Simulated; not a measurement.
Consider the surface energy of the Na(110) slab, the mean of its two faces. Reaction: 9 Na (bcc) → cell A.

Cell A: a slab of Na (bcc, Im-3m) cut along (110), 9 atoms, oblique cell of 4.20 × 3.64 Å (12.5 Å²), symmetry Cmmm within 0.02 Å, 23.7 Å thick under 16 Å of vacuum, in-plane vectors held at the crystal's; planes from bottom to top: Na × 9; all atoms within 0.5 Å of the crystal's sites, in a cell too small to show a reconstruction; spin state with PBE: run without spin, k-point mesh 13×15×1.
```yaml
crystal:
  lattice:
    - [4.19908, 0.00000, 0.00000]
    - [2.09954, 2.96920, 0.00000]
    - [0.00000, 0.00000, 39.75360]
  atoms:
    - { symbol: Na, position: [0.00000, 0.00000, 0.20253] }
    - { symbol: Na, position: [0.50000, 0.00000, 0.27594] }
    - { symbol: Na, position: [0.00000, 0.00000, 0.35048] }
    - { symbol: Na, position: [0.50000, 0.00000, 0.42519] }
    - { symbol: Na, position: [0.00000, 0.00000, 0.50000] }
    - { symbol: Na, position: [0.50000, 0.00000, 0.57481] }
    - { symbol: Na, position: [0.00000, 0.00000, 0.64952] }
    - { symbol: Na, position: [0.50000, 0.00000, 0.72406] }
    - { symbol: Na, position: [0.00000, 0.00000, 0.79747] }
```

Reference: Na (bcc, Im-3m), 1 atom in the cell, the relaxed perfect crystal repeated, atoms not moved again, k-point mesh 13×15×15 on the run's own vectors.

Computed with an electronic-structure code (plane waves, PAW), the program's default PAW set, cutoff 420 eV. The structures are at rest with PBE, within the held lattices. Neutral cells; Fermi-Dirac smearing of at most 0.10 eV in the solids, energies taken to zero width. A dispersion term (D3(BJ), or D4 for r2SCAN) was computed beside these levels and is taken off wherever the name lacks it. Static lattices, no vibrational contributions. The structures are the rest points that the relaxations reached, not proven lowest. Values are for these cell sizes.

What is the computed value (PBE)?

0.20 J/m², for 9 Na (bcc) → cell A.

The program is a quantum-chemistry and plane-wave code.
